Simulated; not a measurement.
# How far to go with the k-point mesh: the (111) slab of Ir (cut from a parent of space group no. 225; 5 atoms in the cell)

```
CELL_PARAMETERS angstrom
      2.70171     0.00000     0.00000
      1.35086     2.33975     0.00000
      0.00000     0.00000    22.82371
ATOMIC_POSITIONS crystal
  Ir 0.33333 0.33333 0.30670
  Ir 0.66667 0.66667 0.40335
  Ir 0.00000 0.00000 0.50000
  Ir 0.33333 0.33333 0.59665
  Ir 0.66667 0.66667 0.69330
```

Method of the run: PBE (plane waves, PAW).

Base settings: basis.ecutwfc = 420 eV; kpoints.mp_grid.grid = 13 13 1; hamiltonian.xc = pbe; hamiltonian.pseudopotentials = {kind: paw} (the program's default PAW files); scf.occupations.method = gaussian; scf.occupations.width = 0.1 eV.

Only quantities that move along the ladder and can be compared are tabulated.

The count of work is k-points × plane waves × bands × iterations; it is no time. 

The starting cell has typed, rounded lattice constants, without a prior relaxation at this level. The slab is cut from that crystal, and its faces are unrelaxed. Its lattice was rescaled by up to half a per cent. Spin polarisation is off.

| kpoints.mp_grid.grid | free energy less the last step's (meV/atom) | largest difference of a force vector from the last step's (eV/Å) | count of work / last |
|---|---|---|---|
| 3 3 1 | 670.45 | 0.935 | 0.032 |
| 4 4 1 | -232.44 | 0.355 | 0.043 |
| 5 5 1 | 58.23 | 0.271 | 0.049 |
| 6 6 1 | 31.50 | 0.111 | 0.062 |
| 7 7 1 | -24.50 | 0.141 | 0.063 |
| 9 9 1 | 2.90 | 0.103 | 0.083 |
| 10 10 1 | -4.91 | 0.079 | 0.11 |
| 12 12 1 | -4.52 | 0.015 | 0.15 |
| 13 13 1 | 3.58 | 0.058 | 0.17 |
| 14 14 1 | 2.30 | 0.007 | 0.19 |
| 16 16 1 | 5.10 | 0.014 | 0.27 |
| 19 19 1 | 2.62 | 0.007 | 0.31 |
| 22 22 1 | 0.90 | 0.018 | 0.41 |
| 26 26 1 | 0.17 | 0.007 | 0.55 |
| 31 31 1 | -0.38 | 0.010 | 0.76 |
| 36 36 1 | 0.00 | 0.000 | 1.0 |

Coarsest kpoints.mp_grid.grid that holds the free energy within 2 meV/atom of the last step, with all finer ones: 22 22 1, at 0.41 of the last step's count of work; the step before is off by 2.6 meV/atom.

Coarsest kpoints.mp_grid.grid that holds the forces within 0.02 eV/Å: not settled: the last two steps still differ by 0.010 eV/Å, over half the tolerance, so the ladder does not show it.

Two neighbours can agree and both be off: 10 10 1 and 12 12 1 differ by 0.38 meV/atom in the free energy, yet lie about 4.5 meV/atom from the last step.

Keys are those of the program.
